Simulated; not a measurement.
Consider CdS in the zinc blende structure (space group F-43m, No. 216; a = 5.9267 Å). Axes: x, y, z lie along the cube axes.

The values are results of PBE, spin-orbit coupling left out, not measurements.

Strains are applied to the cell and any free atomic positions relax.

One change was made to it. Results:

The valence-band top at Γ (three highest levels, from the VBM) changes from 0.00, 0.00, 0.00 eV to 0.00, -0.07, -0.07 eV; the energy grows by 3.4 meV/atom.

Problem. Which of these changes matches the shifts?
(A) uniaxial strain ε_zz = +0.50 %
(B) uniaxial strain ε_zz = −1.50 %
(C) uniaxial strain ε_zz = −1.00 %
(D) uniaxial strain ε_zz = −3.00 %
(E) uniaxial strain ε_zz = −2.50 %

Solution. E, uniaxial strain ε_zz = −2.50 %. For comparison, the valence-band top at Γ in the other runs: uniaxial strain ε_zz = +0.50 % gives 0.00, 0.00, -0.01 eV; uniaxial strain ε_zz = −1.50 % gives 0.00, -0.04, -0.04 eV; uniaxial strain ε_zz = −3.00 % gives 0.00, -0.09, -0.09 eV; uniaxial strain ε_zz = −1.00 % gives 0.00, -0.03, -0.03 eV.

The levels and masses belong to the bands next to the band gap. Stability against distortions was not tested.
